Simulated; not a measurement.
# Gaps of 6 crystals under biaxial stress in the basal plane

Cells relaxed with PBEsol to the stress (compression positive), bands by PBEsol with spin-orbit coupling, rigid bands (plane waves, PAW). The strain is in the plane.

```
Crystal                 gap unloaded (eV)  tension (GPa)  strain (%)  gap (eV)  compression (GPa)  strain (%)  gap (eV)
----------------------  -----------------  -------------  ----------  --------  -----------------  ----------  --------
wurtzite CdTe (P6_3mc)              0.417          -2.00        2.97     0.291               2.00       -2.62     0.359
wurtzite BP (P6_3mc)                0.811          -2.00        0.43     0.872               2.00       -0.42     0.752
wurtzite CdS (P6_3mc)               1.081          -2.00        2.17     1.027               2.00       -2.06     1.028
wurtzite SiC (P6_3mc)               2.119          -2.00        0.34     2.163               2.00       -0.33     2.078
wurtzite MgSe (P6_3mc)              2.419          -1.00        1.45     2.277               1.00       -1.33     2.475
wurtzite AlN (P6_3mc)               4.095          -2.00        0.45     4.003               1.00       -0.22     4.141
```

**Question.** Work out the change of the gap per unit strain on each side. Which crystal answers most strongly to tension, and does the size follow the gap?

**Answer.** 
| Crystal | tension (eV) | compression (eV) |
|---|---|---|
| CdTe (P6_3mc) | -4.2 | 2.2 |
| BP (P6_3mc) | 14 | 14 |
| CdS (P6_3mc) | -2.5 | 2.6 |
| SiC (P6_3mc) | 13 | 12 |
| MgSe (P6_3mc) | -9.8 | -4.2 |
| AlN (P6_3mc) | -20 | -21 |

Strongest under tension, with those that 0.01 eV in the gaps can't tell from it: AlN (P6_3mc). The rank correlation of the size under tension with the unloaded gap is 0.49. In 2 of 6 crystals the two values differ in sign, which marks a turning point of the gap near zero load.

Gaps are resolved to about 0.01 eV, and the values are means up to the load shown; the lowest valley can differ between crystals and loads. Every relaxation keeps its starting phase, so transitions and fracture can't show.

CdTe (P6_3mc) is not the form stable at room temperature and pressure; it is a metastable, high-pressure, high- or low-temperature or hypothetical form. BP (P6_3mc) is not the form stable at room temperature and pressure; it is a metastable, high-pressure, high- or low-temperature or hypothetical form. MgSe (P6_3mc) is not the form stable at room temperature and pressure; it is a metastable, high-pressure, high- or low-temperature or hypothetical form.
